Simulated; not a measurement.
A calculation on MgF₂ (Pa-3, No. 205, 12 atoms in the cell; start mp-1746; a measured phase of this formula has another space group) returned lattice constant a 4.935 Å, cohesive energy 4.93 eV/atom.

**Question.** Which level of theory produced these numbers?
A) LDA
B) PBE
C) PBE-D3(BJ)
D) r²SCAN

**Answer.** D, r²SCAN

The others give: PBE 5.015 Å, 4.73 eV/atom; LDA 4.868 Å, 5.46 eV/atom; PBE-D3(BJ) 4.977 Å, 4.88 eV/atom.

Unless a cell is named, each level is at its own relaxed cell (LDA 9.61, PBE 10.51, PBE-D3(BJ) 10.27, r²SCAN 10.02 Å³/atom).

Caveats: the relaxation could not lower the start's symmetry, so the cell can be a saddle point above a distorted one (PBE, LDA, PBE-D3(BJ), r²SCAN). The program's density-functional and Hartree–Fock values are scalar-relativistic unless marked +SOC, with PAW data made under PBE.

A start named mp-… is a Materials Project structure, which need not be a measured phase.
